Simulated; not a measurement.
# A computed series for KBr: response to strain

Consider KBr in the rock salt structure (space group Fm-3m, No. 225).

```xyz
2
Lattice="0.0000 3.3527 3.3527 3.3527 0.0000 3.3527 3.3527 3.3527 0.0000" Properties=species:S:1:pos:R:3 pbc="T T T"
K      0.0000     0.0000     0.0000
Br     3.3527     3.3527     3.3527
```

Cartesian axes are those of the cell as printed.

Strains are applied to the cell and any free atomic positions relax; under biaxial strain the out-of-plane vector relaxes too.

All numbers come from PBE (PAW, no spin-orbit coupling).

Notes on the quantities. energy relative to the base: free energy F.

| biaxial strain, plane normal [111], relaxed out of plane (%) | energy relative to the base (meV/atom) |
|---|---|
| 0 | 0.0 |
| 0.42 | 0.1 |
| 0.83 | 0.3 |
| 1.25 | ? |
| 1.67 | 1.3 |
| 2.08 | 2.0 |
| 2.5 | 2.9 |

Question: Fit ΔE = Aε² + Bε³ (ε in %) to the rows shown and predict the withheld row.

Answer: Least squares on the printed values gives A = 0.460 and B = 0.0015 meV/atom (largest residual 0.0 meV/atom); this predicts 0.7 meV/atom, and the run gives 0.7 meV/atom, in agreement.

Whether these cells are dynamically stable was not tested.
